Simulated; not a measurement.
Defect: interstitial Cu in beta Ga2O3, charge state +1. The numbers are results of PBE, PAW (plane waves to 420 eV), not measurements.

160-site cell at the relaxed PBE lattice, the Γ point alone, smearing 0.01 eV, spin-restricted, no finite-size correction. Static, classical nuclei. The charge state is imposed; whether it is stable for some Fermi level was not computed. Sites that were not tried may lie lower. The start lies 1.18 eV above the lowest site run (PBE).

Barriers: single points on a 2×2×2 k-point mesh shifted by half a step at the bands' geometries (they differ from the bands' own by up to 0.06 eV, and are uncertain by about as much).

Relaxed starting cell (atoms counted from 1):

```xyz
161
Lattice="12.4550 0.0000 0.0000 0.0000 12.3337 0.0000 -2.7828 0.0000 11.4204" Properties=species:S:1:pos:R:3 pbc="T T T"
Ga    -0.0047     0.0031     4.5264
Ga    -1.3720    -0.0132    10.2363
Ga    -0.0112     3.0894     4.5240
Ga    -1.2320     3.0033    10.1931
Ga    -0.0114     6.1641     4.5244
Ga    -1.2329     6.2467    10.1946
Ga    -0.0047     9.2504     4.5267
Ga    -1.3719     9.2640    10.2364
Ga     4.7984     1.5353     1.1605
Ga     3.4396     1.5262     6.8736
Ga     4.8316     4.6261     1.1369
Ga     3.4468     4.6265     6.8645
Ga     4.7987     7.7169     1.1607
Ga     3.4394     7.7266     6.8736
Ga     4.8175    10.7930     1.1675
Ga     3.4302    10.7933     6.8735
Ga     1.5184     1.5315     1.7948
Ga     0.1735     1.5320     7.4703
Ga     1.6599     4.6263     1.9060
Ga     0.1882     4.6267     7.4453
Ga     1.5186     7.7203     1.7948
Ga     0.1732     7.7211     7.4709
Ga     1.5324    10.7928     1.7845
Ga     0.1509    10.7936     7.4990
Ga     3.2864    -0.0065     3.9107
Ga     1.9107    -0.0021     9.6198
Ga     3.3154     3.0631     3.9370
Ga     1.9495     3.0762     9.5964
Ga     3.3156     6.1898     3.9372
Ga     1.9490     6.1759     9.5965
Ga     3.2865     9.2595     3.9107
Ga     1.9108     9.2545     9.6199
O      1.8687     0.0045     0.6165
O      0.4912    -0.0045     6.3159
O      1.8952     3.0878     0.6214
O      0.5228     3.0763     6.2996
O      1.8961     6.1638     0.6219
O      0.5226     6.1770     6.2999
O      1.8692     9.2472     0.6165
O      0.4911     9.2579     6.3163
O      2.9445     1.5325     5.0841
O      1.5417     1.5502    10.7830
O      2.9654     4.6264     5.0724
O      1.5623     4.6259    10.7664
O      2.9442     7.7205     5.0841
O      1.5422     7.7021    10.7832
O      2.9327    10.7934     5.0820
O      1.5576    10.7930    10.7921
O      1.3626     0.0111     3.2133
O     -0.0071    -0.0006     8.9248
O      1.3761     3.1032     3.2160
O      0.0601     3.0635     8.8733
O      1.3759     6.1494     3.2163
O      0.0594     6.1885     8.8739
O      1.3627     9.2418     3.2132
O     -0.0070     9.2528     8.9247
O      3.4413     1.5459     2.4839
O      2.0855     1.5240     8.1853
O      3.5068     4.6259     2.4975
O      2.0913     4.6263     8.1748
O      3.4414     7.7065     2.4842
O      2.0852     7.7285     8.1855
O      3.4417    10.7932     2.4774
O      2.0684    10.7932     8.1895
O      5.8099     0.0042     1.4587
O      4.4396    -0.0082     7.1713
O      5.8008     3.0769     1.4561
O      4.4240     3.0748     7.1641
O      5.8009     6.1753     1.4562
O      4.4241     6.1780     7.1640
O      5.8098     9.2481     1.4589
O      4.4396     9.2610     7.1712
O     -1.0049     1.5480     4.2360
O     -2.3537     1.5472     9.9518
O     -1.0296     4.6268     4.2950
O     -2.1767     4.6255     9.7051
O     -1.0045     7.7054     4.2355
O     -2.3537     7.7038     9.9519
O     -0.9979    10.7936     4.2369
O     -2.3815    10.7923     9.9491
Ga     6.2249     1.5260     4.5434
Ga     4.8657     1.5353    10.2560
Ga     6.2175     4.6264     4.5522
Ga     4.8342     4.6261    10.2788
Ga     6.2254     7.7268     4.5430
Ga     4.8656     7.7167    10.2558
Ga     6.2339    10.7932     4.5428
Ga     4.8469    10.7930    10.2489
Ga    11.0366    -0.0128     1.1800
Ga     9.6693     0.0031     6.8900
Ga    10.8944     3.0038     1.2219
Ga     9.6756     3.0892     6.8918
Ga    10.8964     6.2462     1.2210
Ga     9.6757     6.1642     6.8914
Ga    11.0365     9.2639     1.1800
Ga     9.6690     9.2504     6.8898
Ga     7.7536    -0.0022     1.7968
Ga     6.3778    -0.0068     7.5055
Ga     7.7148     3.0762     1.8203
Ga     6.3493     3.0636     7.4801
Ga     7.7155     6.1760     1.8198
Ga     6.3495     6.1894     7.4798
Ga     7.7537     9.2545     1.7965
Ga     6.3778     9.2594     7.5057
Ga     9.4909     1.5319     3.9460
Ga     8.1451     1.5313     9.6213
Ga     9.4761     4.6268     3.9705
Ga     8.0080     4.6263     9.5115
Ga     9.4914     7.7216     3.9450
Ga     8.1454     7.7205     9.6214
Ga     9.5136    10.7936     3.9175
Ga     8.1319    10.7926     9.6319
O      8.1231     1.5503     0.6334
O      6.7199     1.5325     6.3328
O      8.1023     4.6258     0.6498
O      6.6994     4.6265     6.3440
O      8.1224     7.7021     0.6330
O      6.7201     7.7205     6.3325
O      8.1067    10.7931     0.6244
O      6.7316    10.7932     6.3343
O      9.1733    -0.0046     5.1005
O      7.7955     0.0043    10.8000
O      9.1416     3.0764     5.1165
O      7.7693     3.0878    10.7942
O      9.1419     6.1773     5.1159
O      7.7690     6.1637    10.7936
O      9.1736     9.2580     5.1002
O      7.7950     9.2472    10.8000
O      7.5787     1.5237     3.2312
O      6.2228     1.5457     8.9325
O      7.5729     4.6266     3.2415
O      6.1592     4.6260     8.9189
O      7.5792     7.7288     3.2309
O      6.2228     7.7067     8.9322
O      7.5960    10.7931     3.2269
O      6.2225    10.7930     8.9390
O      9.6716    -0.0008     2.4919
O      8.3016     0.0109     8.2030
O      9.6036     3.0630     2.5434
O      8.2889     3.1026     8.2001
O      9.6044     6.1893     2.5424
O      8.2887     6.1502     8.1997
O      9.6716     9.2529     2.4917
O      8.3016     9.2420     8.2031
O     12.0174     1.5480     1.4652
O     10.6693     1.5481     7.1810
O     11.8363     4.6253     1.7136
O     10.6936     4.6267     7.1229
O     12.0179     7.7032     1.4642
O     10.6693     7.7054     7.1805
O     12.0459    10.7925     1.4674
O     10.6624    10.7935     7.1798
O      5.2246    -0.0082     4.2451
O      3.8545     0.0042     9.9576
O      5.2406     3.0746     4.2524
O      3.8639     3.0772     9.9601
O      5.2407     6.1782     4.2524
O      3.8637     6.1749     9.9599
O      5.2247     9.2609     4.2451
O      3.8545     9.2481     9.9574
Cu    -0.0002     4.6203     0.0018
```
Cell charge +1.

End state 1 differs by these moves (Å; atoms that move under 0.08 Å are left out):

| atom | element | Δx | Δy | Δz |
|---|---|---|---|---|
| 2 | Ga | 0.14 | -0.06 | -0.04 |
| 4 | Ga | 0.00 | 0.16 | 0.00 |
| 6 | Ga | -0.14 | -0.06 | 0.04 |
| 17 | Ga | 0.14 | 0.01 | 0.11 |
| 19 | Ga | -0.14 | 0.01 | -0.11 |
| 50 | O | 0.07 | -0.02 | -0.05 |
| 54 | O | -0.07 | -0.02 | 0.05 |
| 74 | O | 0.18 | 0.00 | -0.25 |
| 76 | O | -0.18 | 0.00 | 0.25 |
| 89 | Ga | -0.14 | -0.06 | 0.04 |
| 91 | Ga | 0.00 | 0.16 | 0.00 |
| 93 | Ga | 0.14 | -0.06 | -0.04 |
| 106 | Ga | -0.14 | 0.01 | -0.11 |
| 108 | Ga | 0.14 | 0.01 | 0.11 |
| 137 | O | -0.07 | -0.02 | 0.05 |
| 141 | O | 0.07 | -0.02 | -0.05 |
| 145 | O | -0.18 | 0.00 | 0.25 |
| 147 | O | 0.18 | 0.00 | -0.25 |
| 161 | Cu | -0.01 | -3.07 | -0.01 |

Estimate the forward and backward barriers to end state 1 that PBE, PAW returns for this input.

forward 0.90 eV, backward 0.90 eV; at the saddle point atom 161 has neighbours 2 Ga at 2.21; O at 1.97, O at 1.98, O at 2.22, O at 2.22, O at 2.23, O at 2.24 Å. The check of the saddle point's order was inconclusive, and it lies on a symmetry element of the cell, where a band can be held.
